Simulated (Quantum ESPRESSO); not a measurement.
A short convergence ladder for TlPdF3 (P1, 5 atoms in the cell)

```
CELL_PARAMETERS angstrom
      4.29269     0.00000     0.00000
      0.01633     4.29273     0.00000
      0.00345     0.03399     4.29343
ATOMIC_POSITIONS crystal
  Tl 0.99900 0.99800 0.00504
  Pd 0.50009 0.49781 0.48724
  F  0.00007 0.49642 0.48572
  F  0.50151 0.49987 0.98714
  F  0.49931 0.99780 0.48651
```

Base method: PBEsol, GBRV 1.5 ultrasoft (PBESOL) pseudopotentials (plane waves; Quantum ESPRESSO).

Base settings: ecutwfc = 40 Ry; ecutrho = 320 Ry; occupations = smearing; smearing = gaussian; degauss = 0.0073499 Ry; K_POINTS = automatic 4 4 4 0 0 0; conv_thr = 1e-09 Ry.

The count of work is k-points × plane waves × bands × iterations; it is no time. 

**The k-point mesh**

The second cell is the first with its lattice scaled by 0.98.

Only quantities that move along the ladder and can be compared are tabulated.

| K_POINTS | free energy less the last step's (meV/atom) | energy of the compressed cell less the first (meV/atom) | pressure (GPa) | largest difference of a force vector from the last step's (eV/Å) | count of work / last |
|---|---|---|---|---|---|
| automatic 2 2 2 0 0 0 | -74.61 | -0.02 | -3.38 | 0.023 | 0.043 |
| automatic 4 4 4 0 0 0 | 22.43 | 5.84 | -2.37 | 0.008 | 0.21 |
| automatic 5 5 5 0 0 0 | 8.07 | 4.09 | -2.66 | 0.001 | 0.31 |
| automatic 7 7 7 0 0 0 | 0.00 | 3.68 | -2.73 | 0.000 | 1.0 |

Coarsest K_POINTS that holds the free energy within 5 meV/atom: not settled: the last two steps still differ by 8.1 meV/atom, over half the tolerance, so the ladder does not show it.

Coarsest K_POINTS that holds the pressure within 0.2 GPa of the last step, with all finer ones: automatic 5 5 5 0 0 0, at 0.31 of the last step's count of work; the step before is off by 0.36 GPa.

Coarsest K_POINTS that holds the forces within 0.02 eV/Å of the last step, with all finer ones: automatic 4 4 4 0 0 0, at 0.21 of the last step's count of work; the step before is off by 0.023 eV/Å.

On the base run: the starting cell comes from a database of computed structures (which also holds hypothetical and non-ambient phases and stackings), without a prior relaxation at this level. Its lattice was rescaled by up to half a per cent. One atom was moved a little off its site on purpose. Spin polarisation is off. Without a gap this mesh is coarse (it stands for a supercell whose shortest vector is 17 Å).
